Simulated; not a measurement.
ZnO-ML on ZnO-ML (facing Zn atop O, held by symmetry; ZnO-ML a predicted or substrate-bound sheet, here free), space group P3m1.

```
CELL_PARAMETERS angstrom
      3.27111     0.00000     0.00000
     -1.63556     2.83287     0.00000
      0.00000     0.00000    21.35000
ATOMIC_POSITIONS crystal
  Zn 0.33333 0.66667 0.43886
  O  0.66667 0.33333 0.43681
  Zn 0.66667 0.33333 0.56046
  O  0.00000 0.00000 0.56387
```

All values below come from PBE+D3(BJ) (plane waves to 420 eV, PAW). Spin–orbit coupling is left out; PBE gaps are too small against experiment. Its k-point mesh 12×12×1, Fermi–Dirac width 0.01 eV. A dipole correction is on.

Task: List the levels next to the gap at Γ of this 1×1 cell's own zone, from the top of the valence band (the table ends after a fixed count of bands, which can cut a degenerate set).

Result: 
| band | E − E_v (eV) |
|---|---|
| v4 | -0.598 |
| v3 | -0.598 |
| v2 | 0.000 |
| v1 | 0.000 |
| c1 | 1.025 |
| c2 | 2.815 |
